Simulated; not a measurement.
Start of a relaxation of rock-salt TiN (1 1 1) on 4H silicon carbide (1 0 0) (film strained to the substrate, faces as cut), prepared with a machine-learned potential:

```xyz
68
Lattice="10.1293 0.0000 0.2386 0.0000 3.0941 0.0097 2.2775 -0.1811 22.5755" Properties=species:S:1:pos:R:3 pbc="T T T"
Si     5.2542     2.9064     2.5294
Si    10.3074     2.8853     2.5415
Si     7.8647     1.3469     1.7128
Si     2.9071     2.9515     1.0534
C      7.1486     2.8916     2.5488
C      2.0526     2.8956     2.6373
C      9.7648     1.3419     1.5435
C      4.7094     2.9465     0.7283
Si     5.1613     1.3322     5.2394
Si    10.2105     1.3266     5.2932
Si     7.7378     2.8777     4.3709
Si     2.7048     1.3490     3.4975
C      7.0604     1.3280     5.2284
C      1.9740     1.3316     5.2250
C      9.6210     2.8769     4.3438
C      4.6018     1.3536     3.4312
Si     5.0494     2.8629     7.9211
Si    10.1326     2.8619     7.9937
Si     7.6272     1.3181     7.0406
Si     2.5851     2.8756     6.1444
C      6.9498     2.8622     7.9140
C      1.8850     2.8625     7.9073
C      9.5198     1.3179     7.0691
C      4.4840     2.8762     6.1044
Si     4.9253     1.3060    10.6171
Si    10.0404     1.3047    10.6399
Si     7.5137     2.8552     9.7051
Si     2.5071     1.3122     8.8343
C      6.8472     1.3054    10.5892
C      1.7563     1.3054    10.5980
C      9.4075     2.8545     9.7489
C      4.3997     1.3134     8.7555
Si     7.5122     1.2990    12.3247
Si     2.4756     2.8495    11.5076
C      9.3515     1.2988    12.3621
C      4.2639     2.8508    11.3280
N      4.7336     1.2942    13.6163
N      9.7833     1.2942    13.5688
N      2.0683     2.8424    13.2549
N      7.2062     2.8426    13.2984
N      2.9381     1.2863    15.7277
N      8.0383     1.2857    15.8911
N     10.5640    -0.2609    15.8844
N      5.4908    -0.2604    15.8204
N     11.3514     1.2769    18.4135
N      6.2917     1.2758    18.2813
N      8.8533    -0.2727    18.3178
N      3.7552    -0.2691    18.2022
N      9.6098     1.2617    20.9197
N      4.5834     1.2682    20.7205
N      7.1543    -0.2888    20.6657
N     12.1341    -0.2778    20.8704
Ti     3.8328    -0.2545    14.2209
Ti     8.8567    -0.2568    14.7178
Ti    11.4988     1.2910    14.6353
Ti     6.3007     1.2907    14.6650
Ti     2.1005    -0.2647    16.9072
Ti     7.1579    -0.2662    17.0835
Ti     9.7231     1.2815    17.1160
Ti     4.6047     1.2820    16.9755
Ti    10.4743    -0.2751    19.6077
Ti     5.4419    -0.2776    19.4448
Ti     8.0002     1.2687    19.5141
Ti     2.8942     1.2740    19.3683
Ti     8.7486    -0.2956    22.0434
Ti     3.6551    -0.2775    21.7385
Ti     6.3405     1.2437    21.8820
Ti    11.3333     1.2652    22.0205
```

These are PBE (plane waves to 420 eV, PAW) values and carry that method's errors. No spin–orbit coupling; the runs are not spin-polarised. Its k-point mesh 3×8×1, Fermi–Dirac width 0.05 eV.

Held fixed: cell quantities a, b, gamma; free forces relaxed under 0.04 eV/Å.

Task: What does it relax into, and how much energy is released?

Result: The energy falls by 0.950 eV, and the end has space group Pm.

```xyz
68
Lattice="10.1272 -0.0003 0.3144 -0.0002 3.0941 0.0171 2.4439 -0.1271 22.6607" Properties=species:S:1:pos:R:3 pbc="T T T"
Si     5.3419     2.9308     2.6177
Si    10.3625     2.9311     2.6406
Si     7.8731     1.3887     1.7570
Si     2.9599     2.9394     1.0718
C      7.2323     2.9305     2.6847
C      2.1241     2.9300     2.6886
C      9.8213     1.3895     1.6501
C      4.7704     2.9413     0.8292
Si     5.2496     1.3686     5.3092
Si    10.3042     1.3686     5.4025
Si     7.8136     2.9205     4.4858
Si     2.7716     1.3782     3.5464
C      7.1462     1.3685     5.3553
C      2.0720     1.3683     5.2779
C      9.7108     2.9208     4.4709
C      4.6757     1.3787     3.5000
Si     5.1564     2.9006     8.0018
Si    10.2256     2.9006     8.1040
Si     7.7215     1.3585     7.1577
Si     2.6839     2.9104     6.1872
C      7.0574     2.9005     8.0459
C      1.9917     2.9004     7.9484
C      9.6254     1.3586     7.1784
C      4.5897     2.9107     6.1907
Si     5.0360     1.3383    10.7094
Si    10.1906     1.3388    10.7437
Si     7.6278     2.8905     9.8444
Si     2.6113     1.3483     8.8563
C      6.9357     1.3385    10.7115
C      1.9053     1.3383    10.6384
C      9.5342     2.8907     9.8651
C      4.5078     1.3487     8.8552
Si     7.5648     1.3288    12.4357
Si     2.5226     2.8803    11.5606
C      9.4100     1.3291    12.4212
C      4.3534     2.8814    11.4271
N      4.9112     1.3221    13.5846
N      9.8824     1.3223    13.6573
N      2.1876     2.8702    13.3074
N      7.3651     2.8702    13.4514
N      3.0658     1.3095    15.7555
N      8.0930     1.3089    15.9988
N     10.6672    -0.2379    16.0134
N      5.5446    -0.2379    15.8929
N     11.4512     1.2953    18.5016
N      6.3623     1.2954    18.3637
N      8.9165    -0.2518    18.4572
N      3.8209    -0.2514    18.2522
N      9.6720     1.2813    20.9535
N      4.6283     1.2817    20.7781
N      7.2029    -0.2652    20.7835
N     12.1785    -0.2657    21.0224
Ti     3.9955    -0.2282    14.1716
Ti     8.9889    -0.2321    14.9064
Ti    11.5292     1.3164    14.7695
Ti     6.3835     1.3156    14.7853
Ti     2.1604    -0.2445    16.9191
Ti     7.2789    -0.2447    17.1766
Ti     9.7995     1.3023    17.2253
Ti     4.6759     1.3026    17.0228
Ti    10.5567    -0.2588    19.7465
Ti     5.4805    -0.2585    19.5481
Ti     8.0428     1.2882    19.6605
Ti     2.9450     1.2886    19.4817
Ti     8.8345    -0.2724    22.1297
Ti     3.7570    -0.2712    21.8179
Ti     6.3703     1.2752    21.9856
Ti    11.3719     1.2753    22.0989
```
